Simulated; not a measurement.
Start from SnO (space group P4/nmm, No. 129; layered, stacked along the Cartesian z axis).

```
SnO
1.0
    3.83709     0.00000     0.00000
    0.00000     3.83709     0.00000
    0.00000     0.00000     4.75881
Sn O
2 2
Direct
  0.50000   0.00000   0.75657
  0.00000   0.50000   0.24343
  0.50000   0.50000   0.00000
  0.00000   0.00000   0.00000
```

Cartesian axes are those of the cell as printed.

Computed with an electronic-structure code, PBE-D3(BJ), PAW, cutoff 420 eV, no SOC.

For the base:

| Quantity | Result |
|---|---|
| Pressure | 0.0 GPa |
| Gap character | absent |

Perturbation: biaxial strain +3.00 %, plane normal [001], relaxed out of plane (Cartesian); in-plane vectors clamped, the third vector and the atoms free.

### Question
How does this affect the pressure and gap character?

### Answer
The pressure (mean of the normal stresses, compression positive) goes from zero to -3.0 GPa; the gap character changes from absent to indirect, M–Γ (80 % along) → M.

Whether these cells are dynamically stable was not tested. All final runs are without spin polarisation. The zero or small gap of SnO can change with the level of theory.
